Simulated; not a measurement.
**A computed series for PbTe: pressure series**

Take PbTe in the rock salt structure (space group Fm-3m, No. 225; a = 6.380 Å) as the base.

Cell and atoms are relaxed at each pressure.

Computed with an electronic-structure code, LDA, PAW, cutoff 420 eV, no SOC.

Computed cases, in order: pressure −2 GPa; pressure −1 GPa; 0 GPa (base); pressure 0.9 GPa; pressure 2.1 GPa; pressure 4.5 GPa; pressure 9 GPa; pressure 15 GPa.

Task: Between which two neighbouring cases does the band gap open or close?

Result: Between pressure 9 GPa (0.21 eV) and pressure 15 GPa (zero). The whole series: pressure −2 GPa: 0.67 eV; pressure −1 GPa: 0.62 eV; 0 GPa (base): 0.57 eV; pressure 0.9 GPa: 0.53 eV; pressure 2.1 GPa: 0.48 eV; pressure 4.5 GPa: 0.38 eV; pressure 9 GPa: 0.21 eV; pressure 15 GPa: zero.

Spin-orbit coupling, missing from these scalar runs, strongly narrows the gap of PbTe, by an amount comparable to the gap itself. The gaps and the closing pressure here therefore hold for the scalar-relativistic level only; with the coupling the gap would close at a much lower pressure. Load acts through the strain it causes; cell and atoms are relaxed under it. Whether these cells are dynamically stable was not tested. Competing high-pressure phases were not computed. All final runs are without spin polarisation. All gaps of the series, and whether they are zero, can change with the level of theory.
